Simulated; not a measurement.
Band structure of ZnGeN₂ (Pna2_1, 16 atoms in the cell).

```yaml
crystal:
  lattice:
    - [5.45280, 0.00000, 0.00000]
    - [0.00000, 6.43529, 0.00000]
    - [0.00000, 0.00000, 5.19332]
  atoms:
    - { symbol: Zn, position: [0.58333, 0.87544, 0.99931] }
    - { symbol: Zn, position: [0.41667, 0.12456, 0.49931] }
    - { symbol: Zn, position: [0.91667, 0.37544, 0.49931] }
    - { symbol: Zn, position: [0.08333, 0.62456, 0.99931] }
    - { symbol: Ge, position: [0.07680, 0.12541, 0.00026] }
    - { symbol: Ge, position: [0.92320, 0.87459, 0.50026] }
    - { symbol: Ge, position: [0.42320, 0.62541, 0.50026] }
    - { symbol: Ge, position: [0.57680, 0.37459, 0.00026] }
    - { symbol: N, position: [0.59769, 0.85963, 0.39243] }
    - { symbol: N, position: [0.40231, 0.14037, 0.89243] }
    - { symbol: N, position: [0.90231, 0.35963, 0.89243] }
    - { symbol: N, position: [0.09769, 0.64037, 0.39243] }
    - { symbol: N, position: [0.56613, 0.39008, 0.35900] }
    - { symbol: N, position: [0.43387, 0.60992, 0.85900] }
    - { symbol: N, position: [0.93387, 0.89008, 0.85900] }
    - { symbol: N, position: [0.06613, 0.10992, 0.35900] }
```

Method of the run: PBEsol, PAW files made with PBE (plane waves).

Settings: kpoints.mp_grid.grid = 4 3 4; hamiltonian.xc = pbesol; hamiltonian.pseudopotentials = {kind: paw} (the program's default PAW files); scf.occupations.method = fixed; kpoints.band_path.npoints = 16.

The starting cell comes from a database of computed structures (which also holds hypothetical and non-ambient phases and stackings), without a prior relaxation at this level.

Q: Predict the gap along the standard path and the places of the band edges.

A: The gap along the path is 1.82 eV, direct at Γ to within 0.01 eV.

Levels in eV from the top of the valence band on the path, bands 69 to 76:
| point | 69 | 70 | 71 | 72 | 73 | 74 | 75 | 76 |
|---|---|---|---|---|---|---|---|---|
| Γ | -0.51 | -0.09 | -0.06 | 0.00 | 1.82 | 4.20 | 4.95 | 5.24 |
| X | -0.44 | -0.44 | -0.37 | -0.37 | 3.97 | 3.97 | 4.28 | 4.28 |
| S | -0.75 | -0.75 | -0.75 | -0.75 | 4.26 | 4.26 | 4.26 | 4.26 |
| Y | -0.55 | -0.55 | -0.28 | -0.28 | 4.09 | 4.09 | 4.75 | 4.75 |
| Z | -0.63 | -0.63 | -0.41 | -0.41 | 3.86 | 3.86 | 5.11 | 5.11 |
| U | -0.93 | -0.93 | -0.49 | -0.49 | 4.82 | 4.82 | 5.23 | 5.23 |
| R | -0.96 | -0.96 | -0.82 | -0.82 | 4.82 | 4.82 | 5.10 | 5.10 |
| T | -0.74 | -0.74 | -0.72 | -0.72 | 4.76 | 4.76 | 5.16 | 5.16 |

Keys are those of the program.
